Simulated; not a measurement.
Consider a 72-atom cell of Zn(O,S) started in the wurtzite structure, site fractions O 0.917, S 0.083, short-range order -0.03 among the nearest mixed sites of the first mixed sublattice (0 is random, a negative value favours unlike neighbours), space group P1 at the end. Its start:

```yaml
crystal:
  lattice:
    - [10.00486, -0.00061, 0.00043]
    - [-5.00296, 8.66730, -0.00079]
    - [0.00047, -0.00071, 10.76510]
  atoms:
    - { symbol: Zn, position: [0.11099, 0.21996, 0.99655] }
    - { symbol: Zn, position: [0.13849, 0.23887, 0.50913] }
    - { symbol: Zn, position: [0.11200, 0.55664, 0.99692] }
    - { symbol: Zn, position: [0.11215, 0.55466, 0.47056] }
    - { symbol: Zn, position: [0.10887, 0.88976, 0.00441] }
    - { symbol: Zn, position: [0.11149, 0.88971, 0.49689] }
    - { symbol: Zn, position: [0.44397, 0.22345, 0.99633] }
    - { symbol: Zn, position: [0.43366, 0.23754, 0.51051] }
    - { symbol: Zn, position: [0.44767, 0.55713, 0.00403] }
    - { symbol: Zn, position: [0.44278, 0.55247, 0.50129] }
    - { symbol: Zn, position: [0.44621, 0.88807, 0.99663] }
    - { symbol: Zn, position: [0.42756, 0.85906, 0.50794] }
    - { symbol: Zn, position: [0.77736, 0.22045, 0.98785] }
    - { symbol: Zn, position: [0.79494, 0.25568, 0.51897] }
    - { symbol: Zn, position: [0.77643, 0.55845, 0.00442] }
    - { symbol: Zn, position: [0.77686, 0.55581, 0.49862] }
    - { symbol: Zn, position: [0.77725, 0.88665, 0.99509] }
    - { symbol: Zn, position: [0.76263, 0.85986, 0.50886] }
    - { symbol: Zn, position: [0.22333, 0.11281, 0.24964] }
    - { symbol: Zn, position: [0.22172, 0.10745, 0.75481] }
    - { symbol: Zn, position: [0.22333, 0.44302, 0.24166] }
    - { symbol: Zn, position: [0.23781, 0.43370, 0.76201] }
    - { symbol: Zn, position: [0.22367, 0.77981, 0.24297] }
    - { symbol: Zn, position: [0.23209, 0.80392, 0.76002] }
    - { symbol: Zn, position: [0.55596, 0.11165, 0.22436] }
    - { symbol: Zn, position: [0.55122, 0.10921, 0.74756] }
    - { symbol: Zn, position: [0.55503, 0.44381, 0.25070] }
    - { symbol: Zn, position: [0.55712, 0.44626, 0.75411] }
    - { symbol: Zn, position: [0.55577, 0.77729, 0.24924] }
    - { symbol: Zn, position: [0.55422, 0.77462, 0.75329] }
    - { symbol: Zn, position: [0.88800, 0.11049, 0.22435] }
    - { symbol: Zn, position: [0.88993, 0.10782, 0.74607] }
    - { symbol: Zn, position: [0.88666, 0.44280, 0.24003] }
    - { symbol: Zn, position: [0.86422, 0.43839, 0.76311] }
    - { symbol: Zn, position: [0.88809, 0.77815, 0.25092] }
    - { symbol: Zn, position: [0.89032, 0.77680, 0.75106] }
    - { symbol: O, position: [0.11510, 0.22252, 0.18205] }
    - { symbol: O, position: [0.11560, 0.21863, 0.69605] }
    - { symbol: O, position: [0.11167, 0.55548, 0.18658] }
    - { symbol: S, position: [0.11133, 0.55482, 0.68789] }
    - { symbol: O, position: [0.11013, 0.89071, 0.19090] }
    - { symbol: O, position: [0.10957, 0.89366, 0.68672] }
    - { symbol: O, position: [0.44220, 0.22561, 0.18279] }
    - { symbol: O, position: [0.44236, 0.22503, 0.69772] }
    - { symbol: O, position: [0.44689, 0.55624, 0.18954] }
    - { symbol: O, position: [0.45048, 0.55547, 0.69008] }
    - { symbol: O, position: [0.44434, 0.88434, 0.18243] }
    - { symbol: O, position: [0.44728, 0.88824, 0.69520] }
    - { symbol: O, position: [0.77958, 0.22544, 0.17369] }
    - { symbol: O, position: [0.77455, 0.22058, 0.70468] }
    - { symbol: O, position: [0.77608, 0.55683, 0.19018] }
    - { symbol: O, position: [0.77234, 0.55715, 0.68814] }
    - { symbol: O, position: [0.77469, 0.88309, 0.18227] }
    - { symbol: O, position: [0.77492, 0.88284, 0.69567] }
    - { symbol: O, position: [0.22270, 0.11136, 0.43815] }
    - { symbol: O, position: [0.22164, 0.10881, 0.94080] }
    - { symbol: O, position: [0.23080, 0.44756, 0.42977] }
    - { symbol: O, position: [0.22582, 0.44425, 0.94706] }
    - { symbol: O, position: [0.21842, 0.77836, 0.43024] }
    - { symbol: O, position: [0.22251, 0.78216, 0.94575] }
    - { symbol: S, position: [0.55141, 0.10910, 0.43949] }
    - { symbol: O, position: [0.55269, 0.10987, 0.93753] }
    - { symbol: O, position: [0.55664, 0.45009, 0.43898] }
    - { symbol: O, position: [0.55674, 0.44633, 0.94093] }
    - { symbol: O, position: [0.54878, 0.76584, 0.43803] }
    - { symbol: O, position: [0.55506, 0.77571, 0.93935] }
    - { symbol: S, position: [0.89181, 0.10904, 0.43954] }
    - { symbol: O, position: [0.88976, 0.10890, 0.93595] }
    - { symbol: O, position: [0.88986, 0.45601, 0.42809] }
    - { symbol: O, position: [0.88649, 0.44724, 0.94713] }
    - { symbol: O, position: [0.88985, 0.77331, 0.43897] }
    - { symbol: O, position: [0.89010, 0.77712, 0.93872] }
```

The mixing enthalpy is taken against the end members in the wurtzite type (which need not be the stable form of ZnS), relaxed in the same cell and mesh.

Calculation: PBE (plane waves to 420 eV, PAW). Scalar-relativistic, without spin–orbit coupling; PBE gaps are too small against experiment. Its k-point mesh 2×2×2, Fermi–Dirac width 0.01 eV.

```json
[
 {"end member": "ZnO", "weight": "0.917", "volume per atom (Å³)": "12.33", "PBE gap (eV)": "0.74"},
 {"end member": "ZnS", "weight": "0.083", "volume per atom (Å³)": "20.18", "PBE gap (eV)": "2.08"}
]
```

### Question
Predict the alloy's volume, bond lengths, mixing enthalpy and gap.

### Answer
| Item | Value |
|---|---|
| volume per atom | 12.86 Å³ |
| O–Zn bonds (within 1.22 times the sum of covalent radii) | 2.011 Å on average, from 1.973 to 2.043 (132) |
| S–Zn bonds (within 1.22 times the sum of covalent radii) | 2.268 Å on average, from 2.237 to 2.296 (12) |
| mixing enthalpy per site of the mixed sublattice | 55 meV |
| departure of the mean lattice parameter from Vegard's line | under 0.15 %, inside the noise of the relaxations |
| PBE gap over the mesh and listed points off it | 0.47 eV |
